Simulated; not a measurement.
# Unnamed-code run on ZrHg3 (Pm-3m, 4 atoms in the cell): self-consistent single point

Method of the run: LDA (PW92), PAW files made with PBE (plane waves; the unnamed code).

The input file:

Unnamed-code input:
```yaml
# ZrHg3
crystal:
  lattice:
    - [4.417740, 0.000000, 0.000000]
    - [0.000000, 4.417740, 0.000000]
    - [0.000000, 0.000000, 4.417740]
  atoms:
    - { symbol: Zr, position: [0.000000, 0.000000, 0.000000] }
    - { symbol: Hg, position: [0.500000, 0.500000, 0.000000] }
    - { symbol: Hg, position: [0.000000, 0.500000, 0.500000] }
    - { symbol: Hg, position: [0.500000, 0.000000, 0.500000] }
kpoints:
  mp_grid: { grid: [8, 8, 8] }
hamiltonian:
  xc: lda
  pseudopotentials: { paw: { folder: ./paw }, kind: paw }
scf:
  occupations: { method: gaussian, width: 0.1 }
output:
  forces: true
  eigenvalues: true
  stress: true
```

Output, abridged:

```
WARN basis.ecutwfc = 420 eV, the default
WARN dft: RAYON_NUM_THREADS=1 ignored (pool sized by the plan → 1); use --threads N
Pseudopotentials: kind: paw
Pseudopotential: Zr, paw, valence charge 12
Pseudopotential: Hg, paw, valence charge 20
Crystal: 4 atoms, lattice volume = 86.218 Å³
Basis set: ecut = 420 eV, 1743 PW (Γ)
Bands: 44, of which v1, the nominal top of the filled ones, is band 36 counted from 1 (35 counted from 0)
Symmetry: 48 space group operations
Space group: Pm-3m (ITA 221), of the structure as read, at distance tolerance 4.4e-5 Å
k-points: 35 of 512
PAW frozen core: Zr, regenerated for the run's functional, and the local potential with it
PAW frozen core: Hg, regenerated for the run's functional, and the local potential with it
Initial density: superposition of atomic densities (chi_scale 0.1, normalization cell, long waves kept (reshape's long-wave potential 0.00 eV rms))
Initial wavefunctions: pseudopotential atomic-orbital guess
Eigensolver: davidson
Functional: x = slater, c = lda
SCF iter   1: F=—  HF=-44654.437667 eV  |F-HF|=—  |Δ(HF+E_count)|=         —  Δρ=9.48e-2  dr2=1.97e1  ethr=3.10e-3  ⟨swp⟩=6.1  Hψ=5099  notcnv=0  defer=2
all-band conjugate gradients solve this SCF's bands
preconditioner: auto → Kerker (q_TF=auto, 2.648 Å⁻¹)
SCF iter   2: F=—  HF=-44651.054958 eV  |F-HF|=—  |Δ(HF+E_count)|=    3.38e0  Δρ=3.07e-2  dr2=2.30e0  ethr=3.10e-3  ⟨swp⟩=3.0  Hψ=3012  notcnv=0  defer=68
SCF iter   3: F=—  HF=-44650.538106 eV  |F-HF|=—  |Δ(HF+E_count)|=   5.17e-1  Δρ=1.26e-2  dr2=3.19e-1  ethr=3.10e-3  ⟨swp⟩=2.0  Hψ=1985  notcnv=0  defer=67
SCF iter   4: F=—  HF=-44650.456299 eV  |F-HF|=—  |Δ(HF+E_count)|=   8.18e-2  Δρ=4.13e-3  dr2=2.43e-2  ethr=4.44e-4  ⟨swp⟩=2.4  Hψ=2488  notcnv=0  defer=67
SCF iter   5: F=—  HF=-44650.448497 eV  |F-HF|=—  |Δ(HF+E_count)|=   7.80e-3  Δρ=1.16e-3  dr2=2.97e-3  ethr=3.37e-5  ⟨swp⟩=2.0  Hψ=2359  notcnv=0  defer=67
SCF iter   6: F=—  HF=-44650.447772 eV  |F-HF|=—  |Δ(HF+E_count)|=   7.26e-4  Δρ=2.68e-4  dr2=5.09e-5  ethr=4.12e-6  ⟨swp⟩=2.1  Hψ=2079  notcnv=0  defer=67
SCF iter   7: F=—  HF=-44650.447783 eV  |F-HF|=—  |Δ(HF+E_count)|=   1.11e-5  Δρ=6.22e-5  dr2=4.64e-6  ethr=7.07e-8  ⟨swp⟩=2.0  Hψ=2324  notcnv=0  defer=67
SCF iter   8: F=—  HF=-44650.447782 eV  |F-HF|=—  |Δ(HF+E_count)|=   5.08e-7  Δρ=1.16e-5  dr2=1.23e-7  ethr=6.44e-9  ⟨swp⟩=2.0  Hψ=2152  notcnv=0  defer=67
SCF iter   9: F=-44650.447782 eV  HF=-44650.447782 eV  |F-HF|=3.99e-9  |Δ(HF+E_count)|=   6.39e-9  Δρ=3.82e-6  dr2=1.17e-8  ethr=1.39e-10  ⟨swp⟩=10.5  Hψ=5868  notcnv=0
SCF 1 converged in 9 iterations: F = -44650.447782 eV  dr2 = 1.17e-8
SCF converged after 9 iterations
Free energy (F): -44650.447782 eV
Harris-Foulkes:  -44650.447782 eV  (|F-HF|=3.99e-9)
Internal energy: -44650.425538 eV  (E = F + TS)
E sigma→0 (E₀):  -44650.436660 eV
Entropy (-TS):   -0.022244 eV (-5.561 meV/atom)
Fermi energy:    16.040809 eV
--- Per-component energies (eV) ---
  E_band       = -1181.191875
  E_kinetic    = 2041.501832
  E_local      = -7921.513869  (includes V_loc(G=0)·N_el)
  E_nonlocal   = 346.164935
  E_hartree    = 3381.000287
  E_xc         = -782.302751
  E_vxc        = -932.876411  (∫ρ·V_xc dr)
  E_paw        = -31857.030317  (= ΣΔE_a)
  E_vpaw       = -1476.464553  (= ΣTr[D̂ρ^β])
  E_aug_tail   = 0.001092  (compensation charges beyond the density's cutoff)
  E_ewald      = -9860.345581
  E_core_change = 2.098835  (= ΣΔE_core)
  E_smearing   = -0.022244  (= −TS)
  E_closure    = -0.000000  (closes the sum)
  Σ components = -44650.447782   (vs F -44650.447782, Δ=0.00e0)
--- Forces (eV/Å), atoms counted from 1 ---
  atom   1  Zr    -0.00000000     0.00000000    -0.00000000
   [... zero for the other atoms too ...]
  max |Σ_I F_I| component: 1.12e-28 eV/Å
--- Stress (GPa, compression-positive) ---
       -6.479924      -0.000000       0.000000
       -0.000000      -6.479924       0.000000
        0.000000      -0.000000      -6.479924
  P = ⅓ Tr σ = -6.4799 GPa (-64.799 kbar)
  The stress holds the Pulay correction. Without it, at fixed plane waves, as pw.x and ABINIT print it: P = -6.5203 GPa
--- Band table (eV; the first three rows and the last of 35) ---
  k-point 0: bands = ["-99.2308", "-99.2289", "-99.2289", "-47.4300", "-47.4300", "-47.4300", "-47.4174", "-47.4174", "-47.4174", "-47.3811", "-47.3811", "-47.3811", "-33.2189", "-11.2668", "-11.2668", "-11.2668", "6.7396", "7.8474", "7.9505", [...]
  k-point 1: bands = ["-99.2307", "-99.2289", "-99.2289", "-47.4294", "-47.4294", "-47.4290", "-47.4175", "-47.4175", "-47.4174", "-47.3822", "-47.3816", "-47.3816", "-33.2188", "-11.2707", "-11.2670", "-11.2670", "6.8835", "7.9117", "7.9785", [...]
  k-point 2: bands = ["-99.2305", "-99.2291", "-99.2289", "-47.4276", "-47.4276", "-47.4264", "-47.4181", "-47.4181", "-47.4174", "-47.3849", "-47.3828", "-47.3828", "-33.2184", "-11.2803", "-11.2676", "-11.2676", "7.2862", "8.0535", "8.0853", [...]
  k-point 34: bands = ["-99.2295", "-99.2295", "-99.2295", "-47.4348", "-47.4348", "-47.4348", "-47.4197", "-47.4045", "-47.4045", "-47.4045", "-47.3745", "-47.3745", "-33.2172", "-11.2823", "-11.2823", "-11.2823", "7.8224", "7.8224", "7.8224", [...]
```

The run converged in 9 iterations.

The starting cell comes from a database of computed structures (which also holds hypothetical and non-ambient phases and stackings), without a prior relaxation at this level. Spin-orbit coupling is off. With a pressure of about -6 GPa the cell is away from its equilibrium volume at this level. The unnamed code's pressure includes its estimate of the finite-basis (Pulay) stress.
